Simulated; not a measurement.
Base system: Li in the fcc (Cu type) structure (space group Fm-3m, No. 225; a = 4.321 Å).

The other end (x = 1) is Na in the fcc (Cu type) structure (space group Fm-3m, No. 225; a phase that Na takes under high pressure, here relaxed at zero pressure): 36.38 Å³/atom, gap zero; this end is not the ambient phase of Na, which is bcc.

The values are results of PBEsol (PAW; 420 eV plane waves; scalar-relativistic without spin-orbit coupling), not measurements.

Before the change:

```
Item                Value
---------------  --------
Volume per atom  20.17 Å³
```

It is then changed as follows: a fraction x = 0.25 of the Li sites is given to Na, ordered in a cell of 4 atoms (starting symmetry C2/m) and fully relaxed.

Starting cell:

```xyz
4
Lattice="0.0000 -2.2964 -2.2964 -2.2964 -2.2964 4.5929 -4.5929 2.2964 -2.2964" Properties=species:S:1:pos:R:3 pbc="T T T"
Li     0.0000     0.0000     0.0000
Na    -4.5929    -2.2964     2.2964
Li    -2.2964    -2.2964     0.0000
Li    -4.5929     0.0000     0.0000
```

**Question.** Predict the new volume per atom and mixing energy.

**Answer.** The volume per atom grows by 4.01 Å³, from 20.17 Å³ to 24.18 Å³; the mixing energy is +0.04 eV/atom (to 0.01 eV only: unlike meshes or grids) (against fcc Li and fcc Na).

These are small ordered cells, not random alloys; other orderings at the same x differ. Stability against distortions was not tested. This is not the structure that Li has at room temperature and ambient pressure.
